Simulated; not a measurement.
Start from V4GeS8 (space group F-43m, No. 216; a = 9.515 Å; ferromagnetic; a cell from a computed database, its experimental status unchecked).

Method: PBEsol/PAW, spin-orbit coupling left out. No Hubbard U is used, and the compound comes out metallic at both pressures; real GeV4S8 is a Mott insulator at ambient pressure, with moments localised on V4 clusters, so the change in moment is that of the metallic state.

Base values:

Lattice parameter a: 17.980 bohr
Largest site moment: 0.37 μB

Perturbation: cell and atoms relaxed at a pressure of 5 GPa.

Task: How does this affect the lattice parameter a and largest site moment?

Result: The lattice parameter a decreases by 0.307 bohr (17.980 bohr → 17.673 bohr); the largest site moment decreases by 0.056 μB to 0.32 μB.

The magnetic state is the one reached from the starting moments; the real material's order can differ, and small cells can't hold many antiferromagnetic ones. Load acts through the strain it causes; cell and atoms are relaxed under it. No phonon test of stability was made. Competing high-pressure phases were not computed. The base started in F222 and relaxed to F-43m at this level.
